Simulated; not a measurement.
# PBE against r2SCAN: CdO, isotropic strain +2.28 %

Start from CdO in the rock salt structure (space group Fm-3m, No. 225; a = 4.768 Å).

(Cell as relaxed with PBE.)

Levels (PAW, earlier PAW set): PBE (420 eV, no spin-orbit coupling); r2SCAN (500 eV, without spin-orbit coupling).

Each level relaxes its own structure.

```
base                      PBE    r2SCAN
-------------------  --------  --------
volume per atom      13.55 Å³  13.05 Å³
lattice parameter a   4.768 Å   4.708 Å
```

One thing is altered: every lattice vector is stretched by 2.28 %; the atoms relax in the strained cell.

| quantity | PBE | r2SCAN |
|---|---|---|
| pressure | -7.2 GPa | … |
| energy relative to the base (free energy F) | +23 meV/atom | … |

Problem. Predict the r2SCAN column.

Solution. 
- pressure, r2SCAN: -8.6 GPa
- energy relative to the base (free energy F), r2SCAN: +26 meV/atom

PBE's pressure lies 1.32 GPa above r2SCAN's; PBE's energy relative to the base lies 3.1 meV/atom below r2SCAN's. Neither level is exact; r2SCAN is the comparison here, not a measurement.

The mesh was chosen for an insulator and is coarse for the gapless case. Stability against distortions was not tested. The final runs are not spin-polarised.
